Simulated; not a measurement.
**PBE against r2SCAN: FeNi3, biaxial strain −1.63 %, plane normal [001], relaxed out of plane**

Consider FeNi3 in the Cu3Au type structure (space group Pm-3m, No. 221; a = 3.5449 Å; ferromagnetic; relaxed with 0.1 eV smearing). Axes: x, y, z lie along the cube axes.

(Cell as relaxed with PBE.)

Levels (PAW): PBE (420 eV, without spin-orbit coupling); r2SCAN (500 eV, no spin-orbit coupling).

Each level relaxes its own structure.

```
base                      PBE    r2SCAN
-------------------  --------  --------
volume per atom      11.14 Å³  10.85 Å³
lattice parameter a   3.545 Å   3.514 Å
band gap                 zero      zero
largest site moment   2.90 μB   3.18 μB
```

Modification: compressive biaxial strain of 1.63 % in the plane normal to [001], as in epitaxy on a mismatched substrate; the out-of-plane cell vector and the atoms relax.

| quantity | PBE | r2SCAN |
|---|---|---|
| mean in-plane stress (compression positive) | +4.7 GPa | +5.1 GPa |
| out-of-plane strain | +1.79 % | +1.80 % |
| magnetic state | ferromagnetic | ferromagnetic |
| shortest interatomic distance | 2.466 Å | 2.444 Å |

PBE's in-plane stress lies 0.4 GPa below r2SCAN's; PBE's shortest interatomic distance lies 0.0213 Å above r2SCAN's (0.9 %); the two agree on the magnetic state. Neither level is exact; r2SCAN is the comparison here, not a measurement.

The magnetic state is the one reached from the starting moments; the real material's order can differ, and small cells can't hold many antiferromagnetic ones. Stability against distortions was not tested.
